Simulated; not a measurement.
Consider a periodic stack without vacuum, cubic KMgF3 (1 1 0) on cubic KTaO3 (1 1 0) (film strained to the substrate, started from cuts of the bulks and a machine-learned relaxation; slabs K5Ta5O13 and K4Mg4F10, both short of anions against the bulk formulas; the stack is metallic): substrate slab K5Ta5O13, film K4Mg4F10, surface cells [[0, 1], [-1, 0]] and [[0, 1], [-1, 0]], film strained by -0.7 and -0.7 %, outermost planes KOTa/KOTa and FKMg/FKMg as cut, which need not be the usual terminations and can put a slab off its formula. Its start:

```yaml
crystal:
  lattice:
    - [5.69164, 0.00000, 0.07241]
    - [0.00000, 4.02459, -0.07378]
    - [0.31835, -0.45515, 27.08726]
  atoms:
    - { symbol: K, position: [0.24997, 0.97377, 0.06130] }
    - { symbol: Ta, position: [0.74931, 0.50391, 0.06225] }
    - { symbol: O, position: [0.77029, 0.95321, 0.02872] }
    - { symbol: K, position: [0.73501, 0.99187, 0.16676] }
    - { symbol: Ta, position: [0.23400, 0.48888, 0.16564] }
    - { symbol: O, position: [0.99233, 0.47091, 0.10999] }
    - { symbol: O, position: [0.49741, 0.47499, 0.10972] }
    - { symbol: O, position: [0.23666, 0.98819, 0.16429] }
    - { symbol: K, position: [0.22223, 0.01223, 0.27070] }
    - { symbol: Ta, position: [0.72206, 0.51416, 0.27064] }
    - { symbol: O, position: [0.47991, 0.50128, 0.21826] }
    - { symbol: O, position: [0.97896, 0.50128, 0.21818] }
    - { symbol: O, position: [0.72293, 0.01443, 0.27133] }
    - { symbol: K, position: [0.71051, 0.03916, 0.37474] }
    - { symbol: Ta, position: [0.21010, 0.53306, 0.37613] }
    - { symbol: O, position: [0.96604, 0.52764, 0.32383] }
    - { symbol: O, position: [0.46737, 0.52788, 0.32385] }
    - { symbol: O, position: [0.21021, 0.04207, 0.37734] }
    - { symbol: K, position: [0.19789, 0.06815, 0.48579] }
    - { symbol: Ta, position: [0.69822, 0.57042, 0.47826] }
    - { symbol: O, position: [0.44998, 0.55597, 0.43046] }
    - { symbol: O, position: [0.95774, 0.55583, 0.43041] }
    - { symbol: O, position: [0.69800, 0.06995, 0.48361] }
    - { symbol: K, position: [0.84967, 0.35374, 0.62806] }
    - { symbol: Mg, position: [0.35420, 0.85137, 0.62364] }
    - { symbol: F, position: [0.35089, 0.35112, 0.62624] }
    - { symbol: K, position: [0.33902, 0.38269, 0.73366] }
    - { symbol: Mg, position: [0.83961, 0.88245, 0.73286] }
    - { symbol: F, position: [0.59944, 0.86730, 0.67814] }
    - { symbol: F, position: [0.09183, 0.86674, 0.67765] }
    - { symbol: F, position: [0.83981, 0.38219, 0.73178] }
    - { symbol: K, position: [0.82668, 0.41058, 0.84023] }
    - { symbol: Mg, position: [0.32585, 0.91054, 0.84042] }
    - { symbol: F, position: [0.08296, 0.89694, 0.78698] }
    - { symbol: F, position: [0.58342, 0.89698, 0.78713] }
    - { symbol: F, position: [0.32627, 0.41075, 0.84126] }
    - { symbol: K, position: [0.31487, 0.43367, 0.93976] }
    - { symbol: Mg, position: [0.80943, 0.93851, 0.95295] }
    - { symbol: F, position: [0.56314, 0.92464, 0.89736] }
    - { symbol: F, position: [0.07350, 0.92455, 0.89714] }
    - { symbol: F, position: [0.81570, 0.43598, 0.94558] }
```

The start was prepared with a machine-learned potential, and the result is one local minimum, with the in-plane cell held and forces under 0.04 eV/Å; the film can end far from its bulk form.

Method: PBE (plane waves to 420 eV, PAW). Scalar-relativistic, without spin–orbit coupling; the runs are not spin-polarised; PBE gaps are too small against experiment. Its k-point mesh 4×6×1, Fermi–Dirac width 0.05 eV.

Problem. Predict the relaxed interface: the period along the stacking direction, the heights between the slabs and the cation–cation contacts across the interfaces.

Solution. The period is 26.15 Å. The heights between the nearest atoms of the two slabs at the two interfaces is 2.93 and 2.94 Å and the K–Mg contacts across the interfaces within 1.22 times the sum of covalent radii is 4, mean 3.91 Å. The K–Ta contacts across the interfaces within 1.22 times the sum of covalent radii is 4, mean 4.16 Å, the K–K contacts across the interfaces within 1.22 times the sum of covalent radii is 2, mean 3.47 Å and the Mg–Ta contacts across the interfaces within 1.22 times the sum of covalent radii is 2, mean 3.38 Å.
